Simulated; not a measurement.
A structure of zinc blende CdSe, (110) cell, strained to InP (CdSe held in this type, which need not be the stable form; held in plane at the lattice of InP) off equilibrium:

```yaml
crystal:
  lattice:
    - [4.21475, 0.00000, 0.00000]
    - [0.00000, 5.95575, 0.00000]
    - [0.00000, 0.00000, 4.51530]
  atoms:
    - { symbol: Cd, position: [0.00000, 0.00000, 0.00000] }
    - { symbol: Se, position: [0.50000, 0.25000, 0.00000] }
    - { symbol: Cd, position: [0.50000, 0.50000, 0.50000] }
    - { symbol: Se, position: [0.00000, 0.75000, 0.50000] }
```

All values below come from PBE (plane waves to 420 eV, PAW). Spin–orbit coupling is left out. Its k-point mesh 7×5×7, Fermi–Dirac width 0.01 eV.

What forces act on the atoms (eV/Å, in the order given), and what is the pressure?


| atom | Fx | Fy | Fz |
|---|---|---|---|
| Cd1 | 0.000 | -0.446 | 0.000 |
| Se2 | 0.000 | 0.447 | 0.000 |
| Cd3 | 0.000 | -0.446 | 0.000 |
| Se4 | 0.000 | 0.447 | 0.000 |

Pressure: 2.71 GPa.
